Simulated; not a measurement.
## Thermal expansion of Si2Ni (Fm-3m, relaxed from the fluorite type)

Method: quasi-harmonic lattice dynamics, DFT at the PBEsol level; phonon mesh 3×3×3, k mesh 12×12×12.

```csv
T (K),α_L (10⁻⁶/K),C_P (J/mol/K),bulk modulus B_T (GPa),γ
50,0.9,7.3,156,1.43
100,4.0,27.0,156,1.64
150,6.8,44.3,155,1.71
200,8.7,55.2,154,1.74
250,9.8,61.9,153,1.75
300,10.5,66.2,152,1.76
350,11.1,69.2,151,1.76
400,11.5,71.3,149,1.76
450,11.8,73.0,148,1.76
500,12.0,74.3,147,1.77
550,12.2,75.4,146,1.77
600,12.4,76.3,144,1.77
650,12.6,77.1,143,1.77
700,12.8,77.9,142,1.77
750,12.9,78.6,141,1.77
800,13.1,79.2,139,1.77
850,13.2,79.8,138,1.77
900,13.4,80.4,137,1.77
950,13.5,81.0,136,1.77
1000,13.7,81.5,134,1.77
```

- conventional lattice constants at 300 K: a = 5.410 Å
- entropy at 300 K: 67.3 J/(mol K)
- adiabatic bulk modulus at 300 K: 154 GPa
- bulk modulus without vibrations: 159 GPa
- zero-point volume expansion: 0.73 %

Zero-point expansion and the electrons' free energy at temperature are included. Anharmonicity beyond the volume dependence of harmonic modes is not.

Whether this phase is the stable one at each condition was not tested.
